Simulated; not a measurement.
```
Sn
1.0
    4.69862     0.00000     0.00000
   -2.34931     4.06912     0.00000
    0.00000     0.00000    30.77720
Sn
16
Cartesian
  0.00000   0.00000  -0.00728
  0.00000   0.00000   2.89265
  0.00000   5.42550   3.85290
  0.00000   5.42550   6.72838
  0.00000   2.71275   7.68945
  0.00000   2.71275  10.56529
  0.00000   0.00000  11.52669
  0.00000   0.00000  14.42238
  0.00000   2.71275  15.38588
  0.00000   2.71275  18.27669
  0.00000   0.00000  19.24018
  0.00000   0.00000  22.13587
  0.00000   2.71275  23.09728
  0.00000   2.71275  25.97312
  0.00000   5.42550  26.93419
  0.00000   5.42550  29.80966
```

Level of theory: PBE (plane waves to 420 eV, PAW). Scalar-relativistic, without spin–orbit coupling. Its k-point mesh 12×12×2, Fermi–Dirac width 0.01 eV.

**Question.** Which polytype is this, and how does it compare with the cubic form?

**Answer.** Sn 8H (hcchhhcc), stacking ACBABABC, hexagonality 50 %, space group P-6m2 (a stacking that need not occur in nature); +8.3 meV/atom against 3C, layer spacing over a = 0.8188 (ideal 0.8165).
